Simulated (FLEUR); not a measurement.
FLEUR run on V2GeC (P6_3/mmc, 8 atoms in the cell): self-consistent single point.

Computed with PBEsol, all-electron FLAPW (FLEUR), scalar-relativistic valence.

```
CELL_PARAMETERS angstrom
      3.00529     0.00000     0.00000
     -1.50265     2.60266     0.00000
      0.00000     0.00000    12.02357
ATOMIC_POSITIONS crystal
  V  0.66667 0.33333 0.58915
  V  0.33333 0.66667 0.41085
  V  0.33333 0.66667 0.08915
  V  0.66667 0.33333 0.91085
  Ge 0.66667 0.33333 0.25000
  Ge 0.33333 0.66667 0.75000
  C  0.00000 0.00000 0.50000
  C  0.00000 0.00000 0.00000
```

Reference input (self-consistent single point, DFT, LDA (Vosko-Wilk-Nusair), all-electron FLAPW (FLEUR), scalar-relativistic valence): Kmax = 4.6 1/bohr; GmaxXC = 13.8 1/bohr; xcFunctional = vwn; jspins = 1; l_soc = F; mode = hist; fermiSmearingEnergy = 0.00183747 Htr; mesh (inpgen div1-3) = 9 9 2; inpgen gamma flag = true; Gmax = 13.8 1/bohr; numbands = 0; maxIterBroyd = 40. This run's input differs from it in these lines:

```diff
@@ -20,3 +20,3 @@
 &comp jspins=1 /
-&exco xctyp='vwn' /
+&exco xctyp='PBEs' /
 &kpt div1=9 div2=9 div3=2 gamma=t /
@@ -33,3 +33,3 @@
       <coreElectrons ctail="T" frcor="F" kcrel="0" coretail_lmax="0"/>
-      <xcFunctional name="vwn" relativisticCorrections="F"/>
+      <xcFunctional name="PBEs" relativisticCorrections="F"/>
       <magnetism jspins="1"/>
```

Output (repeated stretches shortened):

```
 Iteration:     1   Distance:      22.82666170 me/bohr^3
 Iteration:     2   Distance:      18.70509007 me/bohr^3
 Iteration:     3   Distance:       8.17689646 me/bohr^3
 Iteration:     4   Distance:       6.77987445 me/bohr^3
 Iteration:     5   Distance:       5.12894748 me/bohr^3
   [... 9 lines left out ...]
 Iteration:    15   Distance:       0.00024585 me/bohr^3
 Iteration:    16   Distance:       0.00019582 me/bohr^3
 Iteration:    17   Distance:       0.00006922 me/bohr^3
 Iteration:    18   Distance:       0.00000511 me/bohr^3
 Reset of history
 Run finished successfully
 Stop message:
   Structural relaxation: new displacements generated

[file out, last iteration]
             iter=     19
[...]
          total density-effective poten   -1.2829313349E+04
          total charge density-energy d   -3.4473835614E+02
 Updated energy parameters for spin:           1
[...]
 fermi energy and band-weighting factors:
    0.761043    0.834869    0.909061

[...]
FERMIE:
          first approx. to ef    (T=0)  :   0.438823 htr   (energy of the highest occ. eigenvalue)
          number of occ. states  (T=0)  :       1055
          first approx. to seigv (T=0)  : -38.362666 htr
          sum of weights of occ. states :  44.000000
          sum of semicore charge        :   0.000000 e
FERHIS:  Fermi-Energy by histogram:
          bandgap                     :   0.000114 htr
   [... lines left out ...]
          charge neutrality (T=0)     :   0.000000    (zero if the highest occ. eigenvalue is "entirely" occupied)
     EF_NEWTON:  Adjust Fermi-Energy by Newton-Method.
 Direct bandgap for spin            1 :    9.3657437321940096E-003  Htr
 ---->    free energy=                     -8064.5143337883 htr
   [... lines left out ...]
 TOTAL FORCE FOR ATOM TYPE=  1  X= -2.840   Y=  1.639   Z= -9.335
                       FX_TOT= 0.000000 FY_TOT= 0.000000 FZ_TOT=-0.006042
 TOTAL FORCE FOR ATOM TYPE=  2  X= -2.840   Y=  1.639   Z=  5.680
                       FX_TOT= 0.000000 FY_TOT= 0.000000 FZ_TOT= 0.000000
 TOTAL FORCE FOR ATOM TYPE=  3  X=  0.000   Y=  0.000   Z= 11.361
                       FX_TOT= 0.000000 FY_TOT= 0.000000 FZ_TOT= 0.000000
```

The run converged in 18 iterations. FLEUR gives forces in its relaxation mode, with a further iteration, so its stop message speaks of a relaxation. 

The starting cell comes from a database of computed structures (which also holds hypothetical and non-ambient phases and stackings), without a prior relaxation at this level. Spin polarisation is off. Values depend on the basis (sphere radii, cutoffs, local orbitals), which need not be converged. The log's line on a gap gives a spacing of levels on this mesh, which the program prints for metals too.

Cost on one core of a shared machine: roughly 4 min.
